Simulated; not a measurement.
Functionals compared on a constructed model of the (111) surface of fcc Ir, a pseudomorphic layer of Ta in the host's stacking (bottom of the slab: a bare face, its two planes held), in the program (plane waves, PAW). The structure was relaxed with PBE; the other rows are single points on it. Cutoff 420 eV.

Slab: 7 atoms, 14.0 Å thick at the start with caps and adatoms (thin: gaps and levels are the slab's own); k 16x16x1, smearing 0.1 eV, dipole-corrected; 2 atoms held, the rest relaxed; held to the start's symmetry, so lower structures may exist; no spin, no spin-orbit, no U. In PBE it lies 0.04 eV a 1x1 cell over the lowest computed structure of the same composition (a pseudomorphic layer of Ta in the other hollow). These notes are the PBE run's.

| functional | work function of the top face (eV) | rough cost of the single point |
|---|---|---|
| PBE | 5.30 | – |
| RPBE | … | very roughly 13 core-seconds |

**Question.** What belongs in the gaps?

**Answer.** 
- RPBE, work function of the top face (eV): 5.17

The program is an electronic-structure code.
